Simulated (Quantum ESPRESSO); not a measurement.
## Short convergence ladders for Sn (I4_1/amd, 2 atoms in the cell)

```
Sn
1.0
   -2.92374     2.92374     1.59477
    2.92374    -2.92374     1.59477
    2.92374     2.92374    -1.59477
Sn
2
Direct
  0.25000   0.75000   0.50000
  0.00000   0.00000   0.00000
```

Base method: PBE, SSSP 1.1.2 efficiency (PBE) pseudopotentials (plane waves; Quantum ESPRESSO).

Base settings: ecutwfc = 40 Ry; ecutrho = 320 Ry; occupations = smearing; smearing = gauss; degauss = 0.0073499 Ry; potentials = {Sn: Sn_pbe_v1.uspp.F.UPF}; K_POINTS = automatic 5 5 5 0 0 0; conv_thr = 1e-10 Ry.

Core times come from one kind of shared machine, to one figure; runs under 30 s give none.

**Zone-centre phonons against the mesh**

In this ladder: ph.x.tr2_ph = 1e-14; ph.x.fildyn = dyn.G; dynmat.x.fildyn = dyn.G; dynmat.x.asr = crystal.

Frequencies are those of the unrelaxed cell, without the LO-TO term of polar crystals.

Only quantities that move along the ladder and can be compared are tabulated.

```csv
K_POINTS,highest zone-centre frequency (cm⁻¹),core time / last (rough)
automatic 3 3 3 0 0 0,77.9,0.03
automatic 7 7 7 0 0 0,126.0,0.2
automatic 11 11 11 0 0 0,135.0,0.4
automatic 14 14 14 0 0 0,132.6,1
```

Coarsest K_POINTS that holds the highest zone-centre frequency within 5 cm⁻¹ of the last step, with all finer ones: automatic 11 11 11 0 0 0, at about 0.4 of the last step's time; the step before is off by 6.6 cm⁻¹.

**The force threshold of a relaxation**

On Sn (Imma, 2 atoms in the cell): one atom moved by 0.15 angstrom.

In this ladder: calculation = relax; tprnfor = default; tstress = default.

The mesh stays at the base's, so the ladder's end is converged at best in this setting alone. The two tightest thresholds take the same number of steps, so the difference between their times is noise of the shared machines, not a cost of the setting.

Only quantities that move along the ladder and can be compared are tabulated.

```tsv
forc_conv_thr	free energy less the last step's (meV/atom)	largest force left (eV/Å)	relaxation steps	core time / last (rough)
0.0078 Ry/bohr	3.23	0.0849	0	–
0.0019 Ry/bohr	0.08	0.0132	8	1
0.00078 Ry/bohr	0.08	0.0132	8	1
0.00019 Ry/bohr	0.00	0.0000	9	2
3.9e-05 Ry/bohr	0.00	0.0000	9	1
```

Coarsest forc_conv_thr that holds the largest force left within 0.02 eV/Å of the last step, with all finer ones: 0.0019 Ry/bohr; the step before is off by 0.085 eV/Å.

Coarsest forc_conv_thr that holds the free energy within 1 meV/atom of the last step, with all finer ones: 0.0019 Ry/bohr; the step before is off by 3.2 meV/atom.

On the base run: the starting cell has typed, rounded lattice constants, without a prior relaxation at this level. Its lattice was rescaled by up to half a per cent. Without a gap this mesh is coarse (it stands for a supercell whose shortest vector is 16 Å).
